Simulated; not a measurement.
System: WSe2 (P-3m1, No. 164, 12 atoms in the cell; a hypothetical slab of four WSe2 layers with vacuum between its periodic images along c, not a bulk crystal; start mp-1028698; a measured phase of this formula has another space group). Method: LDA (PAW).

Run with plane-wave cutoff 520 eV, 12×12×1 k mesh (along the axes of the cell as run), Fermi–Dirac smearing 0.01 eV, no spin polarisation, scalar-relativistic PAW data made under PBE.

Cell (relaxed at this level):

WSe₂ has the trigonal space group P-3m1 (No. 164), Pearson symbol hP12. Lattice parameters: a = b = 3.2492 Å, c = 34.5487 Å, α = β = 90.00°, γ = 120.00°. W1 on 2d sees 6 Se at 2.510 Å (trigonal prismatic). W2 on 2d sees 6 Se at 2.507–2.510 Å (trigonal prismatic). Se1 on 2d has 3 W at 2.510 Å (trigonal pyramidal). Se2 on 2d sees 3 W at 2.507 Å (trigonal pyramidal). Se3 on 2d is surrounded by 3 W at 2.510 Å (trigonal pyramidal). Se4 on 2d has 3 W at 2.510 Å (trigonal pyramidal). (Neighbours: up to the widest gap in distance over summed covalent radii, below 1.35, at either atom; cation-cation and far metal-metal contacts left out.)

Q: Give the computed band gap, smallest direct gap on the k points sampled and direct gap at Γ.

A: 
* **band gap**: 0.99 eV
* **smallest direct gap on the k points sampled**: 1.64 eV
* **direct gap at Γ**: 2.78 eV

Spin–orbit coupling is not included.

Computed values are for the static lattice.

Computing time: roughly 2.7 core-minutes.

A start named mp-… is a Materials Project structure, which need not be a measured phase.
